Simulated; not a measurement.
## Pressure series in GaCuSe2

The reference is GaCuSe2 in the chalcopyrite structure (space group I-42d, No. 122; a = 5.672 Å, c = 11.263 Å).

Cell and atoms are relaxed at each pressure.

Levels (PAW, earlier PAW set): PBE (420 eV, spin-orbit coupling left out); r2SCAN (500 eV, no SOC).

The base cell above is that of PBE; each level relaxes its own structures.

```
case              band gap, PBE  band gap, r2SCAN
----------------  -------------  ----------------
pressure 1.8 GPa        0.10 eV           0.68 eV
pressure 4.2 GPa        0.24 eV           0.82 eV
pressure 9 GPa          0.47 eV           1.06 eV
pressure 18 GPa         0.85 eV           1.45 eV
pressure 30 GPa         1.24 eV           1.67 eV
```

PBE lies below r2SCAN in every row, by 0.43 eV to 0.61 eV. They put the cases in the same order.

Load acts through the strain it causes; cell and atoms are relaxed under it. Stability against distortions was not tested. No other phases were tried under pressure. The final runs are not spin-polarised. A zero or small gap of GaCuSe2 can be the functional's error rather than a property of the material.
